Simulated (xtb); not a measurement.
xtb 6.7.1, GFN1-xTB: Hf(OiPr)2(H)2 (CC(C)[O][HfH2][O]C(C)C), 25 atoms. The geometry is a generated start, not checked to be a minimum at this level.

```
Item                                                                                                           Result
------------------------  -------------------------------------------------------------------------------------------
method                                                                                                       GFN1-xTB
--acc                                                                                                     1 (default)
--etemp (K)                                                                                             300 (default)
detailed input (--input)  none: ANC optimiser, Lindh (1995) Hessian, microcycle=20, maxdispl=1.0, hlow=0.01 (default)
basis functions                                                                                                    74
valence electrons                                                                                                  56
```

```xyz
25

Hf    -0.8193     0.9699     0.5486
O      0.5108     0.7138     1.8977
C      0.4642    -0.5087     2.5659
C      1.5902    -0.5883     3.6031
C      0.5790    -1.6646     1.5580
H     -0.5129    -0.5900     3.0997
H      2.5499    -0.5029     3.0986
H      1.5480    -1.5315     4.1420
H      1.4987     0.2336     4.3086
H     -0.1699    -1.5288     0.7656
H      1.5730    -1.6541     1.1100
H      0.4217    -2.6239     2.0485
O     -0.2861     0.0221    -1.0224
C     -0.7776     0.6351    -2.1689
C     -1.2385    -0.4221    -3.1809
C      0.2985     1.5417    -2.7854
H     -1.6686     1.2703    -1.8943
H     -0.3972    -1.0629    -3.4332
H     -1.6153     0.0506    -4.0837
H     -2.0221    -1.0358    -2.7425
H      0.6314     2.2659    -2.0383
H      1.1481     0.9311    -3.0861
H     -0.0904     2.0687    -3.6537
H     -2.4113     0.2531     1.0602
H     -0.8042     2.7578     0.2830
```

Charge 0 and multiplicity 1 are set for this test and not shown to be the ground state.

The structure is relaxed from this start with --opt LEVEL for the levels crude, sloppy, loose, lax, normal, tight, vtight, extreme, once each. Up to the end of the extreme run atoms move by at most 1.7 Å along an axis.

Problem. What is the loosest level that ends within 1 meV of the extreme run, and how many cycles does it take?

Solution. tight: 75 cycles against 85, ending 0.040 meV above.

```
level    cycles  energy above the extreme run (meV)  gradient norm (eV/Å)
-------  ------  ----------------------------------  --------------------
crude        18                                  92                  0.43
sloppy       36                                  14                  0.13
loose        37                                  13                 0.082
lax          37                                  13                 0.082
normal       44                                  11                 0.019
tight        75                               0.040                0.0086
vtight       83                          under 0.01                0.0056
extreme      85                                   —                0.0016
```
